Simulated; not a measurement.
Structure of liquid or glassy (it is in mid-quench) Si$_{24}$O$_{49}$H$_{2}$ (periodic cell): The frame is taken from the quench, at a set temperature of 2537 K (mean kinetic temperature of the ramp that ends there 2763 K), run with the CHGNet potential and a short-range wall. O atoms were pushed apart under 1.9 Å during the dynamics, to hinder bonds among them. The volume is set by the preparation, not predicted. It is a model cell: composition and starting density were chosen by hand, and all elements were melted together. The stretch lasted under a few ps.

```
H2O49Si24
1.0
   10.35896     0.00000     0.00000
    0.00000    10.35896     0.00000
    0.00000     0.00000    10.35896
Si O H
24 49 2
Direct
  0.39827   0.23882   0.25956
  0.22919   0.61452   0.10464
  0.21778   0.24839   0.64753
  0.27082   0.52172   0.81437
  0.69659   0.12149   0.67292
  0.92035   0.90830   0.09954
  0.87896   0.98696   0.49256
  0.03813   0.12583   0.52321
  0.40584   0.54618   0.58412
  0.81522   0.68563   0.95225
  0.62608   0.39737   0.53166
  0.82717   0.32553   0.84592
  0.66855   0.05853   0.16729
  0.41548   0.03107   0.75021
  0.66435   0.33090   0.28339
  0.23880   0.99739   0.39982
  0.95437   0.63993   0.17132
  0.40180   0.05248   0.04541
  0.71235   0.50894   0.77261
  0.36010   0.52829   0.32569
  0.15680   0.89179   0.14124
  0.66153   0.87083   0.38193
  0.39625   0.83065   0.57748
  0.70859   0.61252   0.21896
  0.71957   0.42636   0.90145
  0.48976   0.58217   0.44795
  0.15562   0.14236   0.42054
  0.66056   0.75181   0.29381
  0.28169   0.97152   0.07382
  0.32828   0.39507   0.23589
  0.27532   0.92191   0.52666
  0.62942   0.52531   0.63777
  0.69875   0.68367   0.05780
  0.41158   0.20569   0.09979
  0.55124   0.00259   0.05862
  0.88077   0.82505   0.96705
  0.74165   0.22323   0.16270
  0.53568   0.85370   0.51124
  0.81197   0.16227   0.82712
  0.82782   0.86839   0.41344
  0.77115   0.65184   0.81027
  0.00693   0.96309   0.56234
  0.40798   0.55361   0.74613
  0.58297   0.04644   0.74996
  0.46135   0.38455   0.56060
  0.91228   0.12545   0.42836
  0.32777   0.09425   0.30062
  0.32255   0.64676   0.23075
  0.94576   0.79820   0.19257
  0.27622   0.51260   0.98492
  0.35525   0.14218   0.63985
  0.73230   0.37510   0.43006
  0.17961   0.76119   0.04736
  0.80763   0.00933   0.08953
  0.15112   0.61345   0.80259
  0.04977   0.98394   0.09493
  0.42715   0.87370   0.72406
  0.06951   0.20564   0.63910
  0.91055   0.58204   0.02501
  0.61087   0.02264   0.29942
  0.26005   0.51767   0.47286
  0.19921   0.89091   0.29456
  0.35364   0.68765   0.59619
  0.54428   0.26602   0.32827
  0.22239   0.36247   0.76209
  0.66949   0.25115   0.60322
  0.63897   0.47053   0.20231
  0.83881   0.58300   0.26482
  0.33748   0.03335   0.89178
  0.84806   0.40229   0.71216
  0.75375   0.03637   0.56896
  0.09022   0.55734   0.20090
  0.95657   0.31969   0.93159
  0.17850   0.69147   0.75717
  0.01728   0.40487   0.96329
```

All values below come from PBE, scalar-relativistic without spin-orbit coupling (plane waves to 420 eV, PAW). Sampling: the zone centre alone; Fermi-Dirac width 0.1 eV; no spin polarisation.

Q: What static pressure (without the ions' kinetic part) does the frame have on this sampling and cutoff?

A: 1.97 GPa

Q: Give the forces on the atoms.

A: 
```json
[
 {"atom": "Si1", "Fx": "-1.31", "Fy": "-0.26", "Fz": "-2.41"},
 {"atom": "Si2", "Fx": "-2.46", "Fy": "-0.48", "Fz": "-0.52"},
 {"atom": "Si3", "Fx": "4.85", "Fy": "1.65", "Fz": "3.14"},
 {"atom": "Si4", "Fx": "1.07", "Fy": "-3.50", "Fz": "2.65"},
 {"atom": "Si5", "Fx": "-0.39", "Fy": "2.73", "Fz": "7.03"},
 {"atom": "Si6", "Fx": "-4.70", "Fy": "1.73", "Fz": "-6.47"},
 {"atom": "Si7", "Fx": "-4.70", "Fy": "-0.14", "Fz": "-0.69"},
 {"atom": "Si8", "Fx": "-1.24", "Fy": "-3.73", "Fz": "-5.55"},
 {"atom": "Si9", "Fx": "-0.14", "Fy": "-3.93", "Fz": "-3.55"},
 {"atom": "Si10", "Fx": "-0.18", "Fy": "0.77", "Fz": "2.07"},
 {"atom": "Si11", "Fx": "-4.31", "Fy": "-1.86", "Fz": "6.20"},
 {"atom": "Si12", "Fx": "2.88", "Fy": "-4.38", "Fz": "-0.09"},
 {"atom": "Si13", "Fx": "3.29", "Fy": "2.67", "Fz": "-7.08"},
 {"atom": "Si14", "Fx": "2.31", "Fy": "0.00", "Fz": "1.89"},
 {"atom": "Si15", "Fx": "7.48", "Fy": "2.18", "Fz": "-4.31"},
 {"atom": "Si16", "Fx": "0.81", "Fy": "3.50", "Fz": "-2.99"},
 {"atom": "Si17", "Fx": "1.51", "Fy": "-3.28", "Fz": "-0.78"},
 {"atom": "Si18", "Fx": "0.90", "Fy": "1.66", "Fz": "-2.21"},
 {"atom": "Si19", "Fx": "3.67", "Fy": "0.63", "Fz": "-3.57"},
 {"atom": "Si20", "Fx": "-1.15", "Fy": "-0.70", "Fz": "5.97"},
 {"atom": "Si21", "Fx": "7.24", "Fy": "-0.27", "Fz": "-1.13"},
 {"atom": "Si22", "Fx": "-2.19", "Fy": "2.26", "Fz": "2.94"},
 {"atom": "Si23", "Fx": "1.31", "Fy": "-0.03", "Fz": "0.35"},
 {"atom": "Si24", "Fx": "-8.21", "Fy": "3.51", "Fz": "-5.49"},
 {"atom": "O25", "Fx": "-2.95", "Fy": "-0.52", "Fz": "2.08"},
 {"atom": "O26", "Fx": "0.26", "Fy": "-0.81", "Fz": "-4.71"},
 {"atom": "O27", "Fx": "0.08", "Fy": "-1.80", "Fz": "1.80"},
 {"atom": "O28", "Fx": "-0.94", "Fy": "-3.37", "Fz": "-1.98"},
 {"atom": "O29", "Fx": "-2.68", "Fy": "-2.63", "Fz": "4.49"},
 {"atom": "O30", "Fx": "1.96", "Fy": "-1.44", "Fz": "2.11"},
 {"atom": "O31", "Fx": "0.56", "Fy": "-0.22", "Fz": "0.17"},
 {"atom": "O32", "Fx": "1.35", "Fy": "-0.41", "Fz": "0.52"},
 {"atom": "O33", "Fx": "-1.12", "Fy": "-1.21", "Fz": "3.08"},
 {"atom": "O34", "Fx": "-0.11", "Fy": "-0.47", "Fz": "1.14"},
 {"atom": "O35", "Fx": "1.15", "Fy": "0.87", "Fz": "1.27"},
 {"atom": "O36", "Fx": "1.12", "Fy": "0.66", "Fz": "-0.98"},
 {"atom": "O37", "Fx": "-3.58", "Fy": "-0.01", "Fz": "3.46"},
 {"atom": "O38", "Fx": "3.26", "Fy": "0.92", "Fz": "-3.86"},
 {"atom": "O39", "Fx": "-2.56", "Fy": "1.11", "Fz": "-3.06"},
 {"atom": "O40", "Fx": "-3.10", "Fy": "-0.73", "Fz": "-1.17"},
 {"atom": "O41", "Fx": "-0.92", "Fy": "-0.42", "Fz": "-1.58"},
 {"atom": "O42", "Fx": "4.06", "Fy": "0.91", "Fz": "2.05"},
 {"atom": "O43", "Fx": "-0.90", "Fy": "-2.19", "Fz": "2.34"},
 {"atom": "O44", "Fx": "-2.28", "Fy": "1.04", "Fz": "-0.08"},
 {"atom": "O45", "Fx": "0.61", "Fy": "0.02", "Fz": "-0.16"},
 {"atom": "O46", "Fx": "0.51", "Fy": "1.59", "Fz": "-0.73"},
 {"atom": "O47", "Fx": "2.68", "Fy": "1.51", "Fz": "0.65"},
 {"atom": "O48", "Fx": "0.81", "Fy": "-0.34", "Fz": "-1.12"},
 {"atom": "O49", "Fx": "1.55", "Fy": "-4.37", "Fz": "4.22"},
 {"atom": "O50", "Fx": "-0.14", "Fy": "1.28", "Fz": "0.01"},
 {"atom": "O51", "Fx": "-2.86", "Fy": "1.04", "Fz": "1.09"},
 {"atom": "O52", "Fx": "1.45", "Fy": "0.64", "Fz": "-5.50"},
 {"atom": "O53", "Fx": "-0.18", "Fy": "-1.75", "Fz": "1.86"},
 {"atom": "O54", "Fx": "-3.25", "Fy": "0.71", "Fz": "3.04"},
 {"atom": "O55", "Fx": "-1.19", "Fy": "1.74", "Fz": "-1.25"},
 {"atom": "O56", "Fx": "-0.52", "Fy": "2.78", "Fz": "-0.54"},
 {"atom": "O57", "Fx": "-1.68", "Fy": "1.54", "Fz": "0.11"},
 {"atom": "O58", "Fx": "0.86", "Fy": "3.05", "Fz": "4.62"},
 {"atom": "O59", "Fx": "1.73", "Fy": "0.67", "Fz": "0.77"},
 {"atom": "O60", "Fx": "0.83", "Fy": "-4.22", "Fz": "4.82"},
 {"atom": "O61", "Fx": "1.95", "Fy": "-1.10", "Fz": "-1.24"},
 {"atom": "O62", "Fx": "-1.74", "Fy": "-0.85", "Fz": "-0.06"},
 {"atom": "O63", "Fx": "-2.24", "Fy": "4.06", "Fz": "-0.70"},
 {"atom": "O64", "Fx": "-7.29", "Fy": "-2.93", "Fz": "1.15"},
 {"atom": "O65", "Fx": "0.64", "Fy": "0.01", "Fz": "-1.24"},
 {"atom": "O66", "Fx": "-1.72", "Fy": "2.62", "Fz": "-0.18"},
 {"atom": "O67", "Fx": "-0.69", "Fy": "-0.11", "Fz": "1.12"},
 {"atom": "O68", "Fx": "7.85", "Fy": "-0.95", "Fz": "2.70"},
 {"atom": "O69", "Fx": "3.18", "Fy": "2.54", "Fz": "-3.10"},
 {"atom": "O70", "Fx": "-1.90", "Fy": "2.53", "Fz": "-0.41"},
 {"atom": "O71", "Fx": "1.06", "Fy": "-3.80", "Fz": "-1.39"},
 {"atom": "O72", "Fx": "0.82", "Fy": "2.14", "Fz": "-1.82"},
 {"atom": "O73", "Fx": "3.66", "Fy": "3.34", "Fz": "2.34"},
 {"atom": "H74", "Fx": "-0.55", "Fy": "0.09", "Fz": "-0.11"},
 {"atom": "H75", "Fx": "-3.22", "Fy": "-3.49", "Fz": "-1.47"}
]
```
(forces in eV/Å)
